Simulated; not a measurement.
Al (fcc), Σ27 (115) [1-10] symmetric tilt. One Na atom replaces one Al atom in a bicrystal of 44 atoms (one solute to 42 Å² of one boundary, a high coverage); atoms relaxed, cell held. Energies count from the site farthest from both boundaries, which lies only 4.1 Å away; negative means that the solute is drawn to the site. The cell is neutral. k-points: Γ-centred 2×11×2 mesh; occupations: Fermi-Dirac, 0.10 eV; spin polarisation not allowed. Scalar-relativistic, no spin-orbit coupling.

Sites tried, by distance from the nearest boundary plane (Å): 0.14, 0.14, 1.22, 1.22.

Does Na segregate by PBE, and with what energy at each site?

0.14 Å: 0.18 eV; 0.14 Å: 0.18 eV; 1.22 Å: -0.38 eV; 1.22 Å: -0.38 eV. The most favoured site tried binds it by 0.38 eV.
